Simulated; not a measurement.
Unnamed-code run on a (110) slab of K2S (cut from a parent of space group no. 225; 24 atoms in the cell): self-consistent single point.

Level of theory: LDA (PW92), PAW files made with PBE (plane waves; the unnamed code).

```
CELL_PARAMETERS angstrom
      7.35828     0.00000     0.00000
      0.00000    10.40617     0.00000
      0.00000     0.00000    19.86360
ATOMIC_POSITIONS crystal
  K  0.25000 0.77500 0.30206
  K  0.25000 0.02500 0.43402
  K  0.75000 0.02500 0.43402
  K  0.75000 0.77500 0.30206
  K  0.75000 0.52500 0.43402
  K  0.75000 0.27500 0.30206
  K  0.25000 0.27500 0.30206
  K  0.25000 0.52500 0.43402
  K  0.25000 0.27500 0.56598
  K  0.25000 0.52500 0.69794
  K  0.75000 0.52500 0.69794
  K  0.75000 0.27500 0.56598
  K  0.75000 0.02500 0.69794
  K  0.75000 0.77500 0.56598
  K  0.25000 0.77500 0.56598
  K  0.25000 0.02500 0.69794
  S  0.00000 0.77500 0.43402
  S  0.50000 0.52500 0.30206
  S  0.50000 0.02500 0.30206
  S  0.00000 0.27500 0.43402
  S  0.00000 0.27500 0.69794
  S  0.50000 0.02500 0.56598
  S  0.50000 0.52500 0.56598
  S  0.00000 0.77500 0.69794
```

Reference input (self-consistent single point, DFT, LDA (PW92), plane waves, PAW files made with PBE): basis.ecutwfc = 30.9 Ry; kpoints.mp_grid.grid = 4 3 1; hamiltonian.xc = lda; hamiltonian.pseudopotentials = {kind: paw} (the program's default PAW files); scf.occupations.method = cold; scf.occupations.width = 0.02 Ry. This run's input differs from it in these lines:

Unnamed-code input:
```diff
@@ -31,3 +31,3 @@
 basis:
-  ecutwfc: 30.9 Ry
+  ecutwfc: 24.6 Ry
 kpoints:
```

The program printed (abridged):

```
SCF iter   1: F=—  HF=-30934.623101 eV  |F-HF|=—  |Δ(HF+E_count)|=         —  Δρ=2.80e-2  dr2=4.34e1  ethr=3.10e-3  ⟨swp⟩=13.7  Hψ=3737  notcnv=0
all-band conjugate gradients solve this SCF's bands
preconditioner: auto → Resta (q_TF=auto, 1.932 Å⁻¹)
SCF iter   2: F=—  HF=-30920.234229 eV  |F-HF|=—  |Δ(HF+E_count)|=    1.44e1  S|Δr|=   2.79e-4  Δρ=1.19e-2  dr2=2.78e0  ethr=3.10e-3  ⟨swp⟩=4.0  Hψ=1644  notcnv=0  defer=98
   [... lines left out ...]
SCF iter  10: F=-30919.419115 eV  HF=-30919.419115 eV  |F-HF|=1.72e-9  |Δ(HF+E_count)|=   3.74e-8  S|Δr|=   5.85e-7  Δρ=8.78e-7  dr2=1.64e-8  ethr=5.21e-11  ⟨swp⟩=23.7  Hψ=4711  notcnv=0
Mixer restart at iter 10: flushing history
SCF iter  11: F=—  HF=-30919.419145 eV  |F-HF|=—  |Δ(HF+E_count)|=         —  Δρ=3.23e-7  dr2=3.99e-9  ethr=8.56e-12  ⟨swp⟩=3.2  Hψ=1109  notcnv=0
SCF iter  12: F=-30919.419145 eV  HF=-30919.419145 eV  |F-HF|=2.60e-9  |Δ(HF+E_count)|=  3.82e-10  S|Δr|=  4.14e-10  Δρ=3.04e-7  dr2=3.32e-9  ethr=2.08e-12  ⟨swp⟩=3.0  Hψ=1413  notcnv=0
SCF 1 converged in 12 iterations: F = -30919.419145 eV  dr2 = 3.32e-9
Stability not checked (fill_not_monotonic)
Free energy (F): -30919.419145 eV
F+E_penalty+E_count: -30919.419145 eV  (lagrangian_ev)
Internal energy: -30919.419145 eV  (E = F + TS)
E sigma→0 (E₀):  -30919.419145 eV
Fermi energy:    0.634486 eV
Smearing:        width narrowed from 0.2721 eV (input) to 0.2080 eV after iteration 10, whose occupations did not sum to the number of electrons (Fermi level …
--- Forces (eV/Å), atoms counted from 1 ---
  atom   1  K      0.39289032    -0.00000000     0.04431734
   [... lines left out ...]
  atom  24  S     -0.00000000     0.00000000    -0.46964797
--- Stress (GPa, compression-positive) ---
       -0.869001      -0.000000       0.000000
       -0.000000      -1.514650       0.000000
        0.000000       0.000000      -0.803710
  P = ⅓ Tr σ = -1.0625 GPa (-10.625 kbar)
  The stress holds the Pulay correction. Without it, at fixed plane waves, as pw.x and ABINIT print it: P = -1.1848 GPa
```

The run converged in 12 iterations. Against the reference run the free energy goes up by 4.8 meV/atom, the largest force hardly changes (0.469 to 0.470 eV/Å) and the gap on the mesh hardly changes (1.672 to 1.673 eV).

The starting cell comes from a database of computed structures (which also holds hypothetical and non-ambient phases and stackings), without a prior relaxation at this level. The slab is cut from that crystal, and its faces are unrelaxed. Its lattice was rescaled in the plane by a random factor within 2.5 % of one. Spin polarisation is off, though cut faces can carry moments; a gap of a slab can lie between surface states. The cutoff lies below the one recommended for these files.

Cost on one core of a shared machine: roughly 50 s.
